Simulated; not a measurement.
**HfSi2, pressure series**

Take HfSi2 (space group Cmcm, No. 63) as the base.

Space group Cmcm (No. 63); a = 3.6828 Å, b = 14.5980 Å, c = 3.6582 Å, α = β = γ = 90.00°

| atom | site | symmetry | x | y | z |
|---|---|---|---|---|---|
| Si | 4c | m2m | 0.0000 | 0.0543 | 0.2500 |
| Si | 4c | m2m | 0.0000 | 0.2498 | 0.7500 |
| Hf | 4c | m2m | 0.0000 | 0.3945 | 0.2500 |
(The calculation used a cell of 6 atoms; values per cell refer to that cell.)

Cell and atoms are relaxed at each pressure.

Calculations: PBE, spin-orbit coupling left out.

Two rows of this table had their results exchanged by mistake.

| pressure | volume per atom (Å³) | shortest distance (Å) | band gap |
|---|---|---|---|
| pressure −2 GPa | 16.66 | 2.428 | zero |
| pressure −1 GPa | 16.52 | 2.424 | zero |
| pressure 3 GPa | 16.02 | 2.412 | zero |
| pressure 7 GPa | 12.82 | 2.342 | zero |
| pressure 15 GPa | 14.86 | 2.383 | zero |
| pressure 30 GPa | 13.83 | 2.361 | zero |
| pressure 50 GPa | 15.59 | 2.401 | zero |
| pressure 75 GPa | 11.92 | 2.323 | zero |
| pressure 100 GPa | 11.23 | 2.307 | zero |

Problem. Which two?

Solution. The rows for pressure 7 GPa and pressure 50 GPa: the volume has to fall steadily with pressure, so 15.59 Å³ belongs to pressure 7 GPa and 12.82 Å³ to pressure 50 GPa.

Load acts through the strain it causes; cell and atoms are relaxed under it. Stability against distortions was not tested. No other phases were tried under pressure. The final runs are not spin-polarised.
